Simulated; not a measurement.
Consider YN in the rock salt structure (space group Fm-3m, No. 225).

```yaml
crystal:
  lattice:
    - [0.00000, 2.44784, 2.44784]
    - [2.44784, 0.00000, 2.44784]
    - [2.44784, 2.44784, 0.00000]
  atoms:
    - { symbol: N, position: [0.00000, 0.00000, 0.00000] }
    - { symbol: Y, position: [0.50000, 0.50000, 0.50000] }
```

Cartesian axes are those of the cell as printed.

All numbers come from plane-wave PAW DFT at the r2SCAN level (unnamed code 500 eV), without spin-orbit coupling.

One thing is altered: uniaxial strain ε_yy = −3.72 %, all other strain components held at zero; the atoms relax in the strained cell.

Q: Predict the stress tensor and what it implies for the stiffness.

A: Stress of the strained cell less that of the base (GPa, compression positive):
```
   3.47    0.00    0.00
   0.00   15.73    0.00
   0.00    0.00    3.47
```

Then −Δσ_ii/ε with ε = -0.0372 gives secant stiffness values (nonlinear terms included at this strain): C22 ≈ 423 GPa, C12 ≈ 93 GPa and C23 ≈ 93 GPa.

As a check, the harmonic strain energy −½ V₀ Δσ:ε is 27 meV/atom; the computed energy rise is 25 meV/atom.

Stability against distortions was not tested.
